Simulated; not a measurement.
**HfO2: biaxial strain +3.00 %, plane normal [001], relaxed out of plane**

The parent structure is HfO$_{2}$ in the fluorite structure (space group Fm-3m, No. 225; a = 5.0976 Å). Axes: x, y, z lie along the cube axes.

Now apply this change: tensile biaxial strain of 3.00 % in the plane normal to [001], as in epitaxy on a mismatched substrate; the out-of-plane cell vector and the atoms relax.

Level of theory: Kohn–Sham DFT with the PBE functional, run with PAW and 420 eV plane waves, without spin-orbit coupling. Settings: 11×11×11 k-points, 0.05 eV Fermi–Dirac smearing.

The volume per atom increases by 0.56 Å³ (11.04 Å³ → 11.60 Å³) and the space group changes from Fm-3m (No. 225) to I4/mmm (No. 139). The shortest interatomic distance goes up by 0.038 Å to 2.245 Å and the energy goes up by 36 meV/atom. The pressure (mean of the normal stresses, compression positive) goes from zero to -10.94 GPa and the band gap decreases by 0.48 eV, from 3.75 eV to 3.27 eV. The gap character is indirect, M → Γ and the smallest direct gap falls by 0.422 eV, from 3.75 eV to 3.32 eV. The electron mass changes from 1.2 mₑ along k, 0.74 mₑ across (at X) to 1.8 mₑ out of plane, 0.62 mₑ in plane (at Γ) and the hole mass amounts to 0.29 mₑ along k, 2.8 mₑ across (at X). The out-of-plane strain is -0.94 % and the ratio −ε⊥/ε∥ comes out as 0.31. The mean in-plane stress (compression positive) comes out as -16.4 GPa.

With Hf present, leaving out spin-orbit coupling can change the band edges. Effective masses come from finite differences of ±0.01 Å⁻¹. Along k means along the line from Γ to the band edge. Whether these cells are dynamically stable was not tested. This is not the structure that HfO2 has at room temperature and ambient pressure. k-point labels follow each cell's own Brillouin zone.
